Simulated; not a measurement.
Input:

```
CELL_PARAMETERS angstrom
     -0.00274     2.98587     3.04243
      2.99666    -0.00775     3.04744
      3.03984     3.03406    -0.05094
ATOMIC_POSITIONS crystal
  Se 0.75173 0.75100 0.74507
  Cd 0.99827 0.99900 0.00493
```

No spin polarisation.

Level of theory: PBEsol (PAW; 420 eV plane waves; no SOC). Γ-centred 9×9×9 mesh, Fermi–Dirac width 0.05 eV.

**Question.** Predict the stress, gap character and space group.

**Answer.** 
* **Stress (xx, yy, zz, yz, xz, xy; compression positive)**: (0.40, 0.43, 0.10, 0.42, 0.34, -0.31) GPa
* **Gap character**: direct at Γ
* **Space group**: P1 (No. 1)

The cells carry an imposed strain or load. No phonon test of stability was made. The cell was made from CdSe in the zinc blende structure (space group F-43m, No. 216) by this change: strain tensor (xx, yy, zz, yz, xz, xy) = (−0.70, −0.89, +0.97, −0.92, −0.76, +0.67) %.
